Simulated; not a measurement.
Consider Li2S in the anti-fluorite structure (space group Fm-3m, No. 225; a = 5.706 Å). Axes: x, y, z lie along the cube axes.

Calculations: PBE (PAW; 420 eV plane waves; no spin-orbit coupling).

Strains are applied to the cell and any free atomic positions relax.

One change was made to it. Results:

```json
[
 {"quantity": "pressure (mean of the normal stresses, compression positive)", "base": "0.00 GPa", "after": "0.21 GPa"},
 {"quantity": "valence-band top at Γ (three highest levels, from the VBM)", "base": "0.00, 0.00, 0.00 eV", "after": "0.00, -0.02, -0.02 eV"},
 {"quantity": "electron mass", "base": "0.64 mₑ along k, 0.34 mₑ across (at X)", "after": "0.63 mₑ along k, 0.34 mₑ across (at X)"}
]
```

**Question.** Name the change that was made.
A) uniaxial strain ε_zz = +1.50 %
B) uniaxial strain ε_zz = −0.50 %
C) uniaxial strain ε_zz = −2.50 %
D) uniaxial strain ε_zz = +1.00 %

**Answer.** B, uniaxial strain ε_zz = −0.50 %. For comparison, the valence-band top at Γ in the other runs: uniaxial strain ε_zz = +1.00 % gives 0.00, 0.00, -0.03 eV; uniaxial strain ε_zz = +1.50 % gives 0.00, 0.00, -0.05 eV; uniaxial strain ε_zz = −2.50 % gives 0.00, -0.08, -0.08 eV.

The levels and masses belong to the bands next to the band gap. Effective masses come from finite differences of ±0.01 Å⁻¹. Along k means along the line from Γ to the band edge. Stability against distortions was not tested.
